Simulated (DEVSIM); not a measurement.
Device: Pd/Ta2O5/p-Si capacitor, at 300 K.

Layer 1 from the left is Ta2O5, thickness (nm) 3.60. Layer 2 from the left is Si, thickness (nm) 1600, Na (cm⁻³) 1.3e17.

Metal gate on the left, work function 5.2 eV. Fixed charge at the semiconductor interface 6.4e12 cm⁻² (in units of +e); no interface traps.

This is a model device: material constants are rounded textbook-type values typed into the input, and sizes, dopings and lifetimes were drawn at random. Values at 300 K.

Ta2O5: gap (eV) 4.4, affinity (eV) 3.3, permittivity 24. Si: gap (eV) 1.124, affinity (eV) 4.05, permittivity 11.7, Nc (cm⁻³) 2.86e19, Nv (cm⁻³) 3.1e19.

DEVSIM, 1D Poisson equation in equilibrium, Boltzmann statistics, complete ionisation; no quantum confinement or tunnelling. Metal contacts follow the ideal Schottky-Mott rule: no Fermi-level pinning, no interface dipoles.

Task: What does the simulation give for the minimum of the low-frequency capacitance, the flat-band voltage, the threshold voltage (band bending 2φF)?

Result: minimum of the low-frequency capacitance 0.126 μF/cm²; flat-band voltage -0.01 V; threshold voltage (band bending 2φF) 0.87 V.
